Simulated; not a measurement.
Cost and result by functional for the surface energy of the (0001) surface of quartz-type GeO2 (a metastable polymorph) in its 1x1 cell (cut with top plane O, bottom plane O), outermost plane spacing 0.53 Å in the ideal cut (in the relaxation 4 Ge–O bonds formed; 2 Ge–O bonds broke), in the program (plane waves, PAW). Single points on the PBE structure, on one kind of machine; costs are rough ratios of the slab run's core time (references not counted) to the cheapest single point. r2SCAN's cost holds its higher cutoff (500 against 420 eV). Differences are taken against HSE06 for comparison alone: no measured value is at hand, so the table doesn't rank accuracy. HSE06 ran on a coarser k-mesh (4x4x1), which lowers its cost; the mesh's effect on its surface energy wasn't tested.

Slab: 18 atoms, Ge6O12, 10.7 Å thick at the start; k 6x6x1, smearing 0.025 eV, dipole-corrected; all atoms relaxed; start symmetry kept, larger cells not searched; no spin, no spin-orbit, no U. These notes are the PBE run's.

```tsv
functional	relative cost	surface energy (J/m²)	less HSE06 (J/m²)
LDA	1	0.40	-0.03
PBEsol	1	0.35	-0.08
RPBE	1	0.37	-0.06
r2SCAN	3	0.47	0.04
HSE06	20	0.43	0.00
PBE (the relaxed run's value)	–	0.40	-0.03
```

The values span 0.12 J/m², while the single points' costs differ by a factor of roughly 20. Differences are of unrounded values.

The program is a first-principles code.
